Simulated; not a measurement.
## CaCl2 (P4₂/mnm, No. 136, 6 atoms in the cell; start mp-22904; a measured phase of this formula has another space group)

Level of theory: PBEsol (PAW).

Settings: plane-wave cutoff 500 eV, 6×6×10 k mesh (along the axes of the cell as run), gaussian smearing 0.02 eV, scalar-relativistic PAW data made under PBE.

Cell (relaxed at this level):

```cif
data_Ca2Cl4
_chemical_formula_sum 'Ca2 Cl4'
_space_group_name_H-M_alt 'P 1'
_space_group_IT_number 1
_cell_length_a 6.34695
_cell_length_b 6.34695
_cell_length_c 4.13107
_cell_angle_alpha 90.000
_cell_angle_beta 90.000
_cell_angle_gamma 90.000
loop_
_space_group_symop_operation_xyz
  'x, y, z'
loop_
_atom_site_label
_atom_site_type_symbol
_atom_site_fract_x
_atom_site_fract_y
_atom_site_fract_z
_atom_site_occupancy
Ca1 Ca 0.50000 0.50000 0.50000 1
Ca2 Ca 0.00000 0.00000 0.00000 1
Cl1 Cl 0.69671 0.69671 0.00000 1
Cl2 Cl 0.30329 0.30329 0.00000 1
Cl3 Cl 0.80329 0.19671 0.50000 1
Cl4 Cl 0.19671 0.80329 0.50000 1
```

For CaCl2 (P4₂/mnm, No. 136, 6 atoms in the cell; start mp-22904; a measured phase of this formula has another space group), the band gap comes out as 5.24 eV (on the SCF k mesh).

Note: the relaxation could not lower the start's symmetry, so the cell can be a saddle point above a distorted one.

The computed numbers hold no vibrational or temperature effects.

Cost on a shared machine: about 80 core-seconds (a rough figure).

A start named mp-… is a Materials Project structure, which need not be a measured phase.

The program is a first-principles code.
